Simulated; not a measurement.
For TaTe (model structure, Pm-3m, No. 221, 2 atoms in the cell), PBE (PAW) gives:

| Quantity | Value |
|---|---|
| lattice parameter a | 3.420 Å |
| cohesive energy | 5.07 eV/atom |

### Question
What does r²SCAN+rVV10 (plane waves, PAW) give for the same quantities?

### Answer

- lattice constant a: 3.394 Å (falls by 0.8 %)
- cohesive energy: 5.25 eV/atom (increases by 0.18 eV/atom)

Changes are worked out from the printed values.

Unless a cell is named, each level is at its own relaxed cell (PBE 20.00, r²SCAN+rVV10 19.55 Å³/atom).

Levels without +SOC leave out spin–orbit coupling, which shifts energies and cells of such heavy elements.

The program's density-functional and Hartree–Fock values are scalar-relativistic unless marked +SOC, with PAW data made under PBE.

A model structure was made by putting elements into a prototype or built by hand; it is no filed structure, need not be a known phase, and can be a saddle point held by its symmetry.

The program is a code for electronic structure.
